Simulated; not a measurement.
Start of a relaxation of WS2 on SiC-ML (WS2 trigonal-prismatic (1H); facing S atop C, held by symmetry; SiC-ML a predicted or substrate-bound sheet, here free; layers strained to one cell):

```yaml
crystal:
  lattice:
    - [3.09123, 0.00000, 0.00000]
    - [-1.54562, 2.67709, 0.00000]
    - [0.00000, 0.00000, 24.49000]
  atoms:
    - { symbol: Si, position: [0.33333, 0.66667, 0.36750] }
    - { symbol: C, position: [0.66667, 0.33333, 0.36750] }
    - { symbol: S, position: [0.66667, 0.33333, 0.50429] }
    - { symbol: W, position: [0.33333, 0.66667, 0.56840] }
    - { symbol: S, position: [0.66667, 0.33333, 0.63250] }
```

Calculation: PBE+D3(BJ) (plane waves to 420 eV, PAW). Spin–orbit coupling is left out. Its k-point mesh 12×12×1, Fermi–Dirac width 0.01 eV. A dipole correction is on.

Held fixed: the whole cell; free forces relaxed under 0.012 eV/Å.

### Question
What does it relax into, and how much energy is released?

### Answer
The energy falls by 0.032 eV, and the end has space group P3m1, which the start had and the run cannot lower; the largest move of an atom within the cell is 0.147 Å (C2).

```yaml
crystal:
  lattice:
    - [3.09123, 0.00000, 0.00000]
    - [-1.54562, 2.67709, 0.00000]
    - [0.00000, 0.00000, 24.49000]
  atoms:
    - { symbol: Si, position: [0.33333, 0.66667, 0.36180] }
    - { symbol: C, position: [0.66667, 0.33333, 0.36147] }
    - { symbol: S, position: [0.66667, 0.33333, 0.50693] }
    - { symbol: W, position: [0.33333, 0.66667, 0.57229] }
    - { symbol: S, position: [0.66667, 0.33333, 0.63768] }
```
